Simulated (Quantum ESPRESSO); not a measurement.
## Equation of state of AlB2-type HfB2 (space group 191): energy against volume (Quantum ESPRESSO, PBE)

```yaml
crystal:
  lattice:
    - [3.08417, 0.00000, 0.00000]
    - [-1.54208, 2.67097, 0.00000]
    - [0.00000, 0.00000, 3.41812]
  atoms:
    - { symbol: Hf, position: [0.00000, 0.00000, 0.00000] }
    - { symbol: B, position: [0.66667, 0.33333, 0.50000] }
    - { symbol: B, position: [0.33333, 0.66667, 0.50000] }
```

Method: PBE, GBRV 1.5 ultrasoft (PBE) pseudopotentials (plane waves; Quantum ESPRESSO). Settings: ecutwfc = 52 Ry; ecutrho = 416 Ry; occupations = smearing; smearing = fd; degauss = 0.0036749 Ry; potentials = {Hf: hf_pbe_v1.uspp.F.UPF, B: b_pbe_v1.4.uspp.F.UPF}; K_POINTS = automatic 21 21 17 0 0 0; conv_thr = 1e-10 Ry; mixing_beta = 0.4. The cell above is the first row's. The rows scale it uniformly. In all rows fractional positions and the k mesh are held. E is the free energy at the stated smearing, counted from the lowest row.

```
V (Å^3/atom)  E (meV/atom)
------------  ------------
9.386                    ?
9.590                12.29
9.794                 2.57
9.998                 0.00
10.202                3.92
10.406               13.70
10.610               28.81
10.814               48.71
11.018               72.97
```

Question: Fit E against V with the third-order Birch-Murnaghan form, a cubic in V^(-2/3), and predict the withheld value at V = 9.386.

Answer: With u = V^(-2/3) - 0.211, the rows have u = 0.010541, 0.007454, 0.004472, 0.001590, -0.001197, -0.003895, -0.006508, -0.009040. Least squares gives E = 8.781 - 3659.72·u + 379788·u² - 94446·u³. Residuals (row less fit): -0.003, 0.006, -0.002, -0.002, -0.006, 0.007, 0.000, -0.002; standard error 0.006 (degrees of freedom: 4). Its minimum lies at u = 0.004827, so V0 = (0.215827)^(-3/2) = 9.973. There d²E/du² = 756800 and d³E/du³ = -566700, so B0 = (4/9) × 9.973^(-7/3) × 756800 × 0.160218 = 252 GPa (the last factor turns the table's units into GPa), and B0' = 4 + (2/3) × 0.215827 × (-566700)/756800 = 3.9. The program's pressures in the fitted runs (not shown) pass through zero at V = 9.97, 0.05 % from this V0. At the withheld row, u = 0.013740, so E = 8.781 - 3659.72 × 0.013740 + 379788 × 0.013740² - 94446 × 0.013740³ = 29.951 meV/atom. The calculation gives 29.95 meV/atom, which the fit meets to the printed digits. The row lies outside the fitted rows, so this is an extrapolation. From the scatter of the fitted rows alone, a prediction at this place has a standard error of 0.017 meV/atom, so the miss is 0.1 times that.

Carrying the step between the two nearest rows on in a straight line would have given 22.01, off by 7.94; series whose last step already gives the withheld value aren't shown. The scan was laid around a cell of about the measured size, scaled by a guess for this functional; axis ratios and inner coordinates come from that cell. The runs keep the symmetry of the cell, so they don't test it for distortions. Spin-orbit coupling is off. The shape of the cell and the inner coordinates aren't relaxed, so V0 and B0 belong to this uniform scaling; a relaxed crystal lies no higher in energy and is usually softer. Cutoffs and mesh are single choices, not tested for convergence of this quantity. Series with a scatter that would blur these digits, or in which a gap closes, are not shown. Nor are scans whose minimum lies at an end fitted in this form.
